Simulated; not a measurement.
Take Al₂CdS₄ (space group I-4, No. 82; a = 5.521 Å, c = 10.154 Å) as the base. Axes: x, y, z lie along a, b, c of the conventional cell.

Calculations: PBEsol (PAW, without spin-orbit coupling).

Now apply this change: the cell is stretched by 2.25 % along x with no lateral relaxation, atoms relaxed at fixed cell.

Problem. Predict the stress tensor and what it implies for the stiffness.

Solution. Stress of the strained cell less that of the base (GPa, compression positive):
```
  -1.30   -0.03    0.00
  -0.03   -0.57    0.00
   0.00    0.00   -0.71
```

Then −Δσ_ii/ε with ε = 0.0225 gives secant stiffness values (nonlinear terms included at this strain): C11 ≈ 58 GPa, C12 ≈ 25 GPa and C13 ≈ 31 GPa.

Stability against distortions was not tested.
